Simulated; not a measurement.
```
CELL_PARAMETERS angstrom
      4.02922     0.00000     0.00000
      0.00000     4.02922     0.00000
      0.00000     0.00000    34.33541
ATOMIC_POSITIONS crystal
  Mg 0.00000 0.00000 0.00150
  S  0.50000 0.00000 0.04312
  Mg 0.50000 0.50000 0.08470
  S  0.00000 0.50000 0.12612
  Mg 0.00000 0.00000 0.16764
  S  0.50000 0.00000 0.20907
  Mg 0.50000 0.50000 0.25058
  S  0.00000 0.50000 0.29202
  Mg 0.00000 0.00000 0.33354
  S  0.50000 0.00000 0.37497
  Mg 0.50000 0.50000 0.41649
  S  0.00000 0.50000 0.45793
  Mg 0.00000 0.00000 0.49944
  S  0.50000 0.00000 0.54088
  Mg 0.50000 0.50000 0.58235
  S  0.00000 0.50000 0.62368
  Zn 0.00000 0.00000 0.66136
  Se 0.50000 0.00000 0.70333
  Zn 0.50000 0.50000 0.74526
  Se 0.00000 0.50000 0.78725
  Zn 0.00000 0.00000 0.82928
  Se 0.50000 0.00000 0.87124
  Zn 0.50000 0.50000 0.91330
  Se 0.00000 0.50000 0.95525
```

Methods: PBE (plane waves to 420 eV, PAW); r2SCAN (plane waves to 500 eV, PAW); HSE06 (plane waves to 420 eV, PAW). Geometries and values that name no level are of the first. No spin–orbit coupling; PBE gaps are too small against experiment. Its k-point mesh 6×6×1, Fermi–Dirac width 0.01 eV. HSE06 ran on meshes of its own (5×5×4); its edges and gaps are taken over the mesh and over extra points off it, mostly where PBE has its edges.

Q: This cell holds two materials in layers. Name them, and give its gap and band alignment.

A: A (001) superlattice of 8 double layers of MgS and 4 of ZnSe (both in the zinc blende type), in-plane lattice that of MgS; the cell holds Mg8S8Zn4Se4; its two interfaces are unlike, and offsets are their mean (MgS held in this type, which need not be the stable form). Offsets are the edge of ZnSe less that of MgS.
- strain of bulk ZnSe held on this lattice, in plane and along the normal = -0.60 %, then +0.65 %
- PBE gap of the superlattice over the mesh and listed points off it = 1.74 eV
- r2SCAN gap of the superlattice over the mesh and listed points off it = 2.30 eV
- valence offset, ZnSe less MgS (PBE) = +1.33 eV
- valence offset, ZnSe less MgS (HSE06 edges on the PBE line-up) = +1.43 eV
